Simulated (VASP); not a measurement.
# HgSe: stress against strain

HgSe (zinc blende, F-43m, 28.982 Å³/atom and stress up to 0.04 GPa in the relaxed cell, cube axes along x, y and z) under a strain ε along a cube axis (axis z), the other axes held. PBEsol in VASP (plane waves, PAW), 480 eV, 10×10×10 Γ-centred mesh, Methfessel-Paxton smearing 0.10 eV; ions are relaxed, or left where forces stay under 0.02 eV/Å, within the symmetry of each cell. Stress is positive for a compressed cell.

Here s stands for strain and y for stress zz.

```csv
strain (%),stress zz (GPa)
-1.50,0.98
-1.00,0.66
-0.50,0.34
0.00,0.04
0.50,-0.27
1.00,-0.57
1.50,-0.87
3.00,?
```

Taking a straight line for y over the 7 complete rows: Means: s 0, y 0.044. About the means, the sum of products is -4.3100 and the sum of squares of s is 7.0000; the slope is their ratio. Least squares gives y = 0.044 - 0.6157·s. Residuals (row less fit): 0.012, 0.000, -0.012, -0.004, -0.006, 0.002, 0.010; standard error 0.009 (degrees of freedom: 5). The slope gives the elastic constant C11 = 61.6 ± 0.4 GPa (± standard error of the fit, which holds the terms cut off).

Task: What does the fit predict for y at s = 3.00, and how far is the calculated value from it?

Result: y = 0.044 - 0.6157 × 3.0 = -1.803 GPa. The calculation gives -1.73 GPa, 0.073 GPa above the prediction (2.7 % of the range of y in the table). The row lies outside the fitted rows, so this is an extrapolation. From the scatter of the fitted rows alone, a prediction at this place has a standard error of 0.015 GPa, so the miss is 4.9 times that.

A polynomial of degree 2 through the 12 other runs of the series gives -1.73 there, so most of the miss is curvature that the fit leaves out. This level leaves no gap over 0.05 eV at strain -1.50, -1.00, -0.50, 0.00, 0.50, 1.00, 1.50, 3.00 %. Spin-orbit coupling is left out, which can shift these values for the heavy elements here. Rows are the converged runs of the series near zero and its far end, less any whose ions stayed unrelaxed beside relaxed ones; series whose fitted rows scatter by over a few per cent of the range, as at a crossing or softening among them, aren't shown in this form. Most that stay on the fit to the last digits aren't either.
